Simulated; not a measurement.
Response to strain in CdF2

Consider CdF2 in the fluorite structure (space group Fm-3m, No. 225; a = 5.4815 Å). Axes: x, y, z lie along the cube axes.

Strains are applied to the cell and any free atomic positions relax.

Calculations: PBE (PAW, spin-orbit coupling left out).

Notes on the quantities. energy relative to the base: free energy F.

```tsv
uniaxial strain ε_zz (%)	energy relative to the base (meV/atom)
0	0.0
0.5	0.2
1	?
1.5	1.6
2	2.7
2.5	4.2
3	6.1
```

Problem. Fit ΔE = Aε² + Bε³ (ε in %) to the rows shown and predict the withheld row.

Solution. Least squares on the printed values gives A = 0.693 and B = -0.0059 meV/atom (largest residual 0.1 meV/atom); this predicts 0.7 meV/atom, and the run gives 0.7 meV/atom, in agreement.

Whether these cells are dynamically stable was not tested.
